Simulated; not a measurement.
# Do energy and pressure agree? Two volumes of GaAs (R3m, 2 atoms in the cell)

```
GaAs
1.0
    0.00000     2.83913     2.83913
    2.83913     0.00000     2.83913
    2.83913     2.83913     0.00000
Ga As
1 1
Direct
  0.00508   0.00508   0.00508
  0.25000   0.25000   0.25000
```

Level of theory: PBEsol, default PAW files made with PBE (plane waves).

Settings: basis.ecutwfc = 1010 eV; kpoints.mp_grid.grid = 8 8 8; hamiltonian.xc = pbesol; hamiltonian.pseudopotentials = {kind: paw} (the program's default PAW files); scf.occupations.method = fermi_dirac; scf.occupations.width = 0.02 eV. This cutoff ends a ladder whose last two steps agree within 1 meV/atom.

The second cell is the first with its lattice scaled by 0.98, at the same fractional positions.

The starting cell has typed, rounded lattice constants, without a prior relaxation at this level. Its lattice was rescaled by up to half a per cent. One atom was moved a little off its site on purpose. The program's pressure includes its estimate of the finite-basis (Pulay) stress.

| cell | volume (Å³/atom) | pressure (GPa) | F less the first cell's (meV/atom) |
|---|---|---|---|
| first | 22.8851 | -0.63 | 0.00 |
| second | 21.5393 | 4.00 | ? |

Task: Estimate the energy of the second cell from the pressures, and the bulk modulus between the two volumes.

Result: With P = −dF/dV, the trapezoid gives ΔF ≈ −(P₁ + P₂)/2 · ΔV = −(1.685 GPa) · (-1.3458 Å³) = 14.15 meV/atom (1 eV/Å³ = 160.22 GPa). The modulus at fixed fractional positions is B = −ΔP/Δln V = 76 GPa, a mean over the interval. P(V) is curved, so the trapezoid lies high by about |ΔV|³·B·(1 + B′)/(12·V̄²) = 0.98 meV/atom for an assumed B′ = 4, which leaves 13.17 meV/atom. The runs gave 13.09 meV/atom, a miss of 0.08 meV/atom. Cases were kept where this miss is small, so the page shows the method and is no test of it.

Left out of this page: 15 runs of the series outside the window shown, repeating another row's setting, or not comparable.

Keys are those of the program.
